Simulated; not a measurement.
**Effect of pressure −2 GPa on La2O3**

Take La2O3 (space group P-3m1, No. 164; a = 3.935 Å, c = 6.126 Å) as the base.

The change: a negative pressure, −2 GPa.

All numbers come from r2SCAN (PAW; 500 eV plane waves; no spin-orbit coupling), earlier PAW set. Γ-centred 10×10×6 mesh, Fermi–Dirac width 0.05 eV.

```tsv
quantity	base	changed	shift
density	6.59 g/cm³	6.47 g/cm³	-0.12 g/cm³
lattice parameter a	3.935 Å	3.948 Å	+0.013 Å
c/a ratio	1.557	1.569	+0.012
shortest interatomic distance	2.366 Å	2.374 Å	+0.008 Å
enthalpy H = E + PV relative to the base's energy	–	-0.21 eV/atom	–
band gap	4.23 eV	4.22 eV	-0.01 eV
gap character	indirect, L → K	indirect, L → K	–
smallest direct gap	4.35 eV	4.34 eV	-0.002 eV
mean gap deformation potential ΔEg/Δln V	–	-0.6 eV	–
width of the top valence band	0.38 eV	0.37 eV	-0.015 eV
electron mass (principal values)	1.3 mₑ (at K)	1.3 mₑ (at K)	–
```

Final structure:

```
La2O3
1.0
    3.94825     0.00000     0.00000
   -1.97412     3.41928     0.00000
    0.00000     0.00000     6.19468
La O
2 3
Direct
  0.33333   0.66667   0.24744
  0.66667   0.33333   0.75256
  0.00000   0.00000   0.00000
  0.33333   0.66667   0.64539
  0.66667   0.33333   0.35461
```

Cost of the whole job for the changed cell (relaxation, final SCF and bands): roughly 5 core-minutes.

Load acts through the strain it causes; cell and atoms are relaxed under it. Masses are band curvatures over ±0.01 Å⁻¹ around the edge. One number stands for values within 4 % of each other. Whether these cells are dynamically stable was not tested.
